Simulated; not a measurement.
AlSb (F-43m) under hydrostatic pressure: hole conductivity mass by PBEsol with spin-orbit coupling, rigid bands (plane waves, PAW). The unloaded cell, whose axes the loads refer to:

Space group F-43m (No. 216); a = 6.1575 Å, b = 6.1575 Å, c = 6.1575 Å, α = 90.00°, β = 90.00°, γ = 90.00°

| atom | site | symmetry | x | y | z |
|---|---|---|---|---|---|
| Al | 4a | -43m | 0.0000 | 0.0000 | 0.0000 |
| Sb | 4c | -43m | 0.2500 | 0.2500 | 0.2500 |
(The calculation used a cell of 2 atoms; values per cell refer to that cell.)

```csv
hydrostatic pressure (GPa),volume per atom (Å³),hole conductivity mass (mₑ)
-2,30.38,0.409
0,29.18,?
2,28.19,0.384
5,26.98,0.372
10,25.42,0.359
```

Fit a straight line to ln(hole conductivity mass) against the load over the rows given, and predict the row at 0 GPa.

The means are x̄ = 3.750 GPa and ȳ = -0.9661; Σ(x − x̄)(y − ȳ) = -0.8231 and Σ(x − x̄)² = 76.75, so the slope is -1.07 % per GPa, and the rows given lie within 1.0 % of the line. At 0 GPa the line gives 0.396 mₑ; the calculation gives 0.394 mₑ, 0.55 % from it.

Masses are for dilute carriers at 300 K, harmonic means over directions unless an axis is named. Stresses and pressures are the targets of the relaxation. The structure type is held at every load. Geometry: cell and atoms relaxed with PBEsol.
